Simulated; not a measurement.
Band offset of SiC/GaN (001) on GaN by the potential line-up, from a (001) superlattice of 6 double layers of SiC and 6 of GaN (both in the zinc blende type), in-plane lattice that of GaN; at each interface one plane holds the two cations half and half, in a 1x2 pattern; the cell holds Ga12Si12C12N12 (GaN held in this type, which need not be the stable form). Offsets are the edge of GaN less that of SiC.

Values marked by level come from PBE (plane waves to 420 eV, PAW); r2SCAN (plane waves to 500 eV, PAW); HSE06 (plane waves to 420 eV, PAW). Geometries and values that name no level are of the first. Spin–orbit coupling is left out; PBE gaps are too small against experiment. Its k-point mesh 7×4×1, Fermi–Dirac width 0.01 eV. HSE06 ran on meshes of its own (6×6×5); its edges and gaps are taken over the mesh and over extra points off it, mostly where PBE has its edges.

```
quantity (eV)                                          SiC    GaN
---------------------------------------------------  -----  -----
valence edge over the bulk's mean potential (HSE06)  6.610  3.290
conduction edge over the same (HSE06)                8.237  6.040
```

In the superlattice the mean electrostatic potential energy in GaN lies +1.764 eV against that in SiC (PBE).

Q: Work out the offsets and the type of alignment.

A: Valence: 3.290 − (6.610) + (+1.764) = -1.556 eV. Conduction: 6.040 − (8.237) + (+1.764) = -0.433 eV. The junction is type II (staggered).
